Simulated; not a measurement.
System: HgGa₂Te₄ (I-4, No. 82, 7 atoms in the cell; start mp-16337). Method: PBEsol (plane waves, PAW).

Run with plane-wave cutoff 500 eV, 10×10×10 k mesh, Fermi–Dirac smearing 0.05 eV, scalar-relativistic PAW data made under PBE.

Cell (relaxed at this level):

```cif
data_Ga2HgTe4
_chemical_formula_sum 'Ga2 Hg1 Te4'
_space_group_name_H-M_alt 'P 1'
_space_group_IT_number 1
_cell_length_a 7.30711
_cell_length_b 7.30711
_cell_length_c 7.30711
_cell_angle_alpha 130.715
_cell_angle_beta 130.715
_cell_angle_gamma 72.267
loop_
_space_group_symop_operation_xyz
  'x, y, z'
loop_
_atom_site_label
_atom_site_type_symbol
_atom_site_fract_x
_atom_site_fract_y
_atom_site_fract_z
_atom_site_occupancy
Ga1 Ga 0.50000 0.50000 0.00000 1
Ga2 Ga 0.25000 0.75000 0.50000 1
Hg1 Hg 0.00000 0.00000 0.00000 1
Te1 Te 0.61377 0.14040 0.03480 1
Te2 Te 0.85960 0.89440 0.47338 1
Te3 Te 0.10560 0.57898 0.96520 1
Te4 Te 0.42102 0.38623 0.52662 1
```

Problem. What does this level give for the band gap?

Solution. 
band gap: 0.74 eV (on the SCF k mesh)

Note: the relaxation could not lower the start's symmetry, so the cell can be a saddle point above a distorted one.

Spin–orbit coupling is not included; with these elements it can move the gap by several tenths of an eV or more.

Static lattice: no zero-point or thermal effects.

A start named mp-… is a Materials Project structure, which need not be a measured phase.

The program is a first-principles code.
